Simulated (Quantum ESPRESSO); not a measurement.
**Variants of one calculation on GaSe (P6_3/mmc, 8 atoms in the cell)**

```xyz
8
Lattice="3.7726 0.0000 0.0000 -1.8863 3.2671 0.0000 0.0000 0.0000 16.5256" Properties=species:S:1:pos:R:3 pbc="T T T"
Ga     0.0000     2.1781     2.9108
Ga     1.8863     1.0890    13.6148
Ga     1.8863     1.0890    11.1736
Ga     0.0000     2.1781     5.3520
Se     0.0000     2.1781    10.0167
Se     1.8863     1.0890     6.5089
Se     1.8863     1.0890     1.7539
Se     0.0000     2.1781    14.7717
```

Base run A: revPBE, GBRV 1.5 ultrasoft (PBE) pseudopotentials in Quantum ESPRESSO, self-consistent single point.

Its settings: ecutwfc = 50 Ry; ecutrho = 250 Ry; occupations = fixed; input_dft = revpbe; potentials = {Ga: ga_pbe_v1.4.uspp.F.UPF, Se: se_pbe_v1.uspp.F.UPF}; K_POINTS = automatic 4 4 1 0 0 0; nbnd = 52; conv_thr = 1e-09 Ry; mixing_beta = 0.5.

The starting cell comes from a database of computed structures (which also holds hypothetical and non-ambient phases and stackings), without a prior relaxation at this level. The base run gives a pressure of about 4 GPa, but its 4 4 1 mesh is coarse: run C shows how strongly the energy and pressure depend on the mesh. The energies, pressures, forces and gaps here are therefore not converged in k-points, and the pressure doesn't tell how far the cell is from its equilibrium volume.

ΔF is the free energy per atom less that of run A. A dash stands where there is no value to compare (another energy zero or no entropy term, no result, no spin, no clean gap, or a mesh too coarse for one). Absolute energies have different zeros for different potentials, functionals, Hubbard and dispersion terms and are not compared across them.

Runs:
- B: conv_thr: 1e-09 Ry → 0.00073 Ry
- C: K_POINTS: automatic 4 4 1 0 0 0 → automatic 3 3 1 0 0 0
- D: input_dft: revpbe → pw91 [PW91]
- E: nosym: default → true
- F: conv_thr: 1e-09 Ry → default
- G: ecutwfc: 50 Ry → 90 Ry; ecutrho: 250 Ry → default; nbnd: 52 → 60; pseudopotentials: {Ga: ga_pbe_v1.4.uspp.F.UPF, Se: se_pbe_v1.uspp.F.UPF} → {Ga: Ga.upf, Se: Se.upf} [PseudoDojo standard norm-conserving (PBE)]
- H: mixing_ndim: default → 12

| run | ΔF (meV/atom) | pressure (GPa) | largest force (eV/Å) | gap on the mesh (eV) | k-points | valence electrons |
|---|---|---|---|---|---|---|
| A | 0.00 | 3.75 | 0.273 | 1.146 | 4 | 100 |
| B | 0.14 | 6.06 | 0.437 | 1.144 | 4 | 100 |
| C | 80.6 | 4.68 | 0.230 | 1.141 | 3 | 100 |
| D | – | 2.24 | 0.198 | 1.001 | 4 | 100 |
| E | 0.00 | 3.74 | 0.274 | 1.146 | 10 | 100 |
| F | 0.00 | 3.60 | 0.275 | 1.146 | 4 | 100 |
| G | – | 4.22 | 0.296 | 1.166 | 4 | 116 |
| H | 0.00 | 3.77 | 0.273 | 1.146 | 4 | 100 |

Run G against A: The pressure goes from 3.75 to 4.22 GPa, the largest force goes from 0.273 to 0.296 eV/Å and the gap on the mesh goes from 1.146 to 1.166 eV.

Run B against A: The free energy stays essentially unchanged (within 1 meV/atom), the pressure goes from 3.75 to 6.06 GPa, the largest force goes from 0.273 to 0.437 eV/Å and the gap on the mesh hardly changes (1.146 to 1.144 eV).

Run F against A: The free energy stays essentially unchanged (within 1 meV/atom), the pressure goes from 3.75 to 3.60 GPa, the largest force moves little (0.273 to 0.275 eV/Å) and the gap on the mesh stays at 1.146 eV.
